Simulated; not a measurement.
The structure below was relaxed with PBEsol (plane waves to 420 eV, PAW, spin-orbit coupling left out), earlier PAW set.

Space group Cmcm (No. 63); a = 2.848 Å, b = 12.485 Å, c = 2.682 Å, α = 90.00°, β = 90.00°, γ = 90.00°

```
atom  site  symmetry       x       y       z
----  ----  --------  ------  ------  ------
C       4c       m2m  0.0000  0.0314  0.2500
C       4c       m2m  0.0000  0.2493  0.7500
Ti      4c       m2m  0.0000  0.3847  0.2500
```

Question: Write out a cell with all atoms.

Answer: 
```cif
data_C8Ti4
_chemical_formula_sum 'C8 Ti4'
_space_group_name_H-M_alt 'P 1'
_space_group_IT_number 1
_cell_length_a 2.84755
_cell_length_b 12.48476
_cell_length_c 2.68208
_cell_angle_alpha 90.000
_cell_angle_beta 90.000
_cell_angle_gamma 90.000
loop_
_space_group_symop_operation_xyz
  'x, y, z'
loop_
_atom_site_label
_atom_site_type_symbol
_atom_site_fract_x
_atom_site_fract_y
_atom_site_fract_z
_atom_site_occupancy
C1 C 0.00000 0.03140 0.25000 1
C2 C 0.50000 0.46860 0.75000 1
C3 C 0.50000 0.25069 0.25000 1
C4 C 0.00000 0.24931 0.75000 1
Ti1 Ti 0.00000 0.38470 0.25000 1
Ti2 Ti 0.50000 0.11530 0.75000 1
C5 C 0.50000 0.53140 0.25000 1
C6 C 0.00000 0.96860 0.75000 1
C7 C 0.00000 0.75069 0.25000 1
C8 C 0.50000 0.74931 0.75000 1
Ti3 Ti 0.50000 0.88470 0.25000 1
Ti4 Ti 0.00000 0.61530 0.75000 1
```
This is the conventional cell.

No phonon test of stability was made. All final runs are without spin polarisation. The cell was made from TiSi2 by this change: Si → C; the result is a hypothetical phase, not in the database extracts checked. TiC2 changed shape or symmetry markedly on relaxing and may have left the parent's structure type.

The program is a quantum-chemistry and plane-wave code.
